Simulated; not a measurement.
The parent structure is ZnS in the wurtzite structure (space group P6_3mc, No. 186; a = 3.782 Å, c = 6.208 Å).

The values are results of PBEsol, without spin-orbit coupling, not measurements.

Before the change:

```
Property                             Value
-----------------------------  -----------
Width of the top valence band      2.24 eV
Band gap                           2.15 eV
Shortest interatomic distance      2.319 Å
Gap character                  direct at Γ
```

Now apply this change: every Zn is replaced by Ge; the structure is relaxed again.

Tabulated Pauling electronegativity and covalent radius: Zn 1.65, 1.22 Å; Ge 2.01, 1.20 Å.

Question: Estimate the effect on the width of the top valence band, band gap, shortest interatomic distance and gap character.

Answer: The width of the top valence band rises by 0.620 eV, from 2.24 eV to 2.85 eV; the band gap decreases by 1.568 eV, from 2.15 eV to 0.59 eV; the shortest interatomic distance goes up by 0.157 Å (2.319 Å → 2.476 Å); the gap character goes from direct at Γ to indirect, H → K–Γ (67 % along).

Stability against distortions was not tested. As relaxed here, GeS is a hypothetical phase, not in the database extracts checked. GeS changed shape or symmetry markedly on relaxing and may have left the parent's structure type.
